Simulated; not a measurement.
**What biaxial strain −1.99 %, plane normal [111], relaxed out of plane does to CoAs3**

Take CoAs₃ (space group Im-3, No. 204; a = 8.151 Å; non-magnetic) as the base. Axes: x, y, z lie along the cube axes.

One thing is altered: compressive biaxial strain of 1.99 % in the plane normal to [111], as in epitaxy on a mismatched substrate; the out-of-plane cell vector and the atoms relax.

Computed with PBEsol, no spin-orbit coupling. Settings: 7×7×7 k-points, 0.05 eV Fermi–Dirac smearing.

- Space group: R-3 (No. 148) (base Im-3 (No. 204))
- Shortest interatomic distance: 2.278 Å (base 2.310 Å)
- Energy relative to the base (free energy F): +12 meV/atom
- Pressure (mean of the normal stresses, compression positive): 3.9 GPa (base 0.0 GPa)
- Band gap: zero (base zero)
- Out-of-plane strain: +1.25 % (rough)
- Mean in-plane stress (compression positive): +5.8 GPa (rough)

Without a gap, meshes like the base's 7×7×7 leave anisotropic stresses uncertain by several tenths of a GPa, and small strain energies with them. No phonon test of stability was made. Seeded moments were not kept for the base. The final runs are not spin-polarised. Gaps under 0.05 eV, about the width of the smearing, are given as zero. A zero or small gap of CoAs3 can be the functional's error rather than a property of the material.
